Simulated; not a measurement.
**Mg3SiO (model structure, started from the Mg3SbN type, Pm-3m, No. 221, 5 atoms in the cell)**

Method: HSE06 (PAW).

Numerical settings: plane-wave cutoff 460 eV, 6×6×6 k mesh, Fermi–Dirac smearing 0.05 eV, scalar-relativistic PAW data made under PBE.

Cell (relaxed with PBEsol):

```xyz
5
Lattice="4.1895 0.0000 0.0000 0.0000 4.1895 0.0000 0.0000 0.0000 4.1895" Properties=species:S:1:pos:R:3 pbc="T T T"
Mg     0.0000     2.0947     2.0947
Mg     2.0947     0.0000     2.0947
Mg     2.0947     2.0947     0.0000
Si     0.0000     0.0000     0.0000
O      2.0947     2.0947     2.0947
```

```
Item                                     Value
--------  ------------------------------------
band gap  0.16 eV (on the SCF k mesh) (direct)
Γ–Γ gap                                1.60 eV
```

Note: PBE has no gap here, and a hybrid on a coarse mesh can open a false one; the relaxation could raise the start's symmetry but not lower it, so the cell can be a saddle point; cell and atoms aren't relaxed at this level (pressure -0.4 GPa).

Computing time: about 100 core-seconds (a rough figure).

A model structure was made by putting elements into a prototype or built by hand; it is no filed structure, need not be a known phase, and can be a saddle point held by its symmetry.
